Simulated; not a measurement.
Take ZnSe in the zinc blende structure (space group F-43m, No. 216; a = 5.7330 Å) as the base.

(Cell as relaxed with PBE.)

Levels (PAW, earlier PAW set): PBE (420 eV, without spin-orbit coupling); PBEsol (420 eV, without spin-orbit coupling).

Each level relaxes its own structure.

```tsv
quantity	PBE	PBEsol
volume per atom	23.55 Å³	[?]
lattice parameter a	5.733 Å	[?]
band gap	1.15 eV	[?]
gap character	direct at Γ	[?]
electron mass (principal values)	0.089 mₑ	[?]
hole mass (degenerate bands, along [100])	0.094, 0.63, 0.63 mₑ	[?]
```

### Question
Given the PBE results, estimate those of PBEsol.

### Answer

- volume per atom, PBEsol: 22.35 Å³
- lattice parameter a, PBEsol: 5.634 Å
- band gap, PBEsol: 1.23 eV
- gap character, PBEsol: direct at Γ
- electron mass (principal values), PBEsol: 0.091 mₑ
- hole mass (degenerate bands, along [100]), PBEsol: 0.096, 0.58, 0.58 mₑ

PBE's volume per atom lies 1.20 Å³ above PBEsol's (5.4 %); PBE's lattice parameter a lies 0.099 Å above PBEsol's (1.8 %); PBE's band gap lies 0.086 eV below PBEsol's; the two agree on the gap character. Neither level is exact; PBEsol is the comparison here, not a measurement.

Masses are band curvatures over ±0.01 Å⁻¹ around the edge. One number stands for values within 4 % of each other. Gaps are Kohn–Sham eigenvalue differences; semilocal functionals usually give less than the measured gap. No phonon test of stability was made.
